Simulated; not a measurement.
## Effect of pressure 0.3 GPa on PbS

Consider PbS in the rock salt structure (space group Fm-3m, No. 225; a = 5.903 Å).

The change: cell and atoms relaxed at a pressure of 0.3 GPa.

Method: PBEsol, PAW, cutoff 420 eV, spin-orbit coupling left out. Settings: 14×14×14 k-points, 0.05 eV Fermi–Dirac smearing.

Density: 7.76 g/cm³ (base 7.73 g/cm³)
Shortest interatomic distance: 2.947 Å (base 2.952 Å)
Enthalpy H = E + PV relative to the base's energy: +0.05 eV/atom
Band gap: 0.17 eV (base 0.19 eV)
Gap character: direct at L (base direct at L)
Electron mass: 0.064 mₑ along k, 0.15 mₑ across (at L) (base 0.071 mₑ along k, 0.15 mₑ across (at L))
Valley order (the lowest conduction-band minima on the path, energy above the VBM, named in the base's zone): L along ⟨111⟩ 0.17 eV; a point along ⟨110⟩, about 0.7 Å⁻¹ from Γ 1.13 eV (base L along ⟨111⟩ 0.19 eV; a point along ⟨110⟩, about 0.7 Å⁻¹ from Γ 1.14 eV)

Final structure:

```
CELL_PARAMETERS angstrom
      0.00000     2.94664     2.94664
      2.94664     0.00000     2.94664
      2.94664     2.94664     0.00000
ATOMIC_POSITIONS crystal
  Pb 0.00000 0.00000 0.00000
  S  0.50000 0.50000 0.50000
```

Spin-orbit coupling, missing from the scalar runs, can matter with Pb. Load acts through the strain it causes; cell and atoms are relaxed under it. Masses are band curvatures over ±0.01 Å⁻¹ around the edge. Along k means along the line from Γ to the band edge. Stability against distortions was not tested. The base started in Pnma and relaxed to Fm-3m at this level. PbS is a narrow-gap semiconductor in reality too, but the size of its gap here depends on the functional and on the missing spin-orbit coupling.
